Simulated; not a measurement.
Take ZnO in the wurtzite structure (space group P6_3mc, No. 186; a = 3.230 Å, c = 5.215 Å) as the base.

The other end (x = 1) is ZnS in the wurtzite structure (space group P6_3mc, No. 186): 19.23 Å³/atom, gap 2.15 eV.

Level of theory: PBEsol (PAW, no spin-orbit coupling).

Before the change:

```
Property                               Result
-----------------------------  --------------
Gap character                     direct at Γ
Shortest interatomic distance      3.720 bohr
Electron mass                  0.13 mₑ (at Γ)
```

Now apply this change: a fraction x = 0.75 of the O sites is given to S, ordered in a cell of 8 atoms (starting symmetry P3m1) and fully relaxed.

Starting cell:

```yaml
crystal:
  lattice:
    - [-1.83795, -3.18342, 0.00000]
    - [-1.83795, 3.18342, 0.00000]
    - [0.00000, 0.00000, -11.87026]
  atoms:
    - { symbol: Zn, position: [0.33333, 0.66667, 0.99898] }
    - { symbol: Zn, position: [0.33333, 0.66667, 0.49898] }
    - { symbol: Zn, position: [0.66667, 0.33333, 0.74898] }
    - { symbol: Zn, position: [0.66667, 0.33333, 0.24898] }
    - { symbol: S, position: [0.33333, 0.66667, 0.68842] }
    - { symbol: S, position: [0.33333, 0.66667, 0.18842] }
    - { symbol: S, position: [0.66667, 0.33333, 0.93842] }
    - { symbol: O, position: [0.66667, 0.33333, 0.43842] }
```

Question: Predict the new gap character, shortest interatomic distance and electron mass.

Answer: The gap character (in this cell's own zone, which can be folded) is still direct at Γ; the shortest interatomic distance drops by 0.0356 bohr, from 3.720 bohr to 3.685 bohr; the electron mass becomes 0.12 mₑ along c, 0.20 mₑ across (at Γ) (base: 0.13 mₑ (at Γ)).

Each cell is one ordered arrangement of few atoms, which overstates ordering effects compared with a random alloy. Masses are band curvatures over ±0.01 Å⁻¹ around the edge. Stability against distortions was not tested. Labels are those of the standard path for the cell's own space group.
